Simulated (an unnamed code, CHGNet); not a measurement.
For TiGe2 (Fddd, No. 70, 6 atoms in the cell; start mp-567889), the machine-learned potential CHGNet 0.3.0 (trained on PBE and PBE+U data) gives:

| Property | Value |
|---|---|
| equilibrium volume per atom | 16.18 Å³/atom |
| formation enthalpy | -0.557 eV/atom |

Q: What does PBE-D4 (PAW; the unnamed code) give for the same quantities?

A: 
- equilibrium volume per atom: 15.65 Å³/atom (falls by 3.3 %)
- formation enthalpy: -0.511 eV/atom (moves by +0.046 eV/atom)

Changes are worked out from the printed values.

Unless a cell is named, each level is at its own relaxed cell (CHGNet 0.3.0 16.18, PBE-D4 15.65 Å³/atom).

Caveats: the relaxation could not lower the start's symmetry, so the cell can be a saddle point above a distorted one (CHGNet 0.3.0, PBE-D4). The unnamed code's density-functional and Hartree–Fock values are scalar-relativistic unless marked +SOC, with PAW data made under PBE.

A start named mp-… is a Materials Project structure, which need not be a measured phase.
